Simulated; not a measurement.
Results of PBEsol (PAW) for TeO₂ (P4₁2₁2, No. 92).

Run with plane-wave cutoff 520 eV, 8×8×6 k mesh (along the axes of the cell as run), Fermi–Dirac smearing 0.01 eV, scalar-relativistic PAW data made under PBE.

Cell (relaxed at this level):

```
CELL_PARAMETERS angstrom
      4.83794     0.00000     0.00000
      0.00000     4.83794     0.00000
      0.00000     0.00000     7.47035
ATOMIC_POSITIONS crystal
  Te 0.97912 0.97912 0.50000
  Te 0.52088 0.47912 0.75000
  Te 0.02088 0.02088 0.00000
  Te 0.47912 0.52088 0.25000
  O  0.74958 0.85838 0.30727
  O  0.64162 0.24958 0.55727
  O  0.25042 0.14162 0.80727
  O  0.35838 0.75042 0.05727
  O  0.24958 0.64162 0.44273
  O  0.14162 0.25042 0.19273
  O  0.75042 0.35838 0.94273
  O  0.85838 0.74958 0.69273
```

### Question
Estimate the band gap and direct gap at Γ that the calculation returns.

### Answer

- band gap = 2.88 eV (on the SCF k mesh)
- direct gap at Γ = 3.50 eV

Spin–orbit coupling is not included.

The computed numbers hold no vibrational or temperature effects.

Cost on a shared machine: roughly 5 core-minutes.

The program is a code for electronic structure.
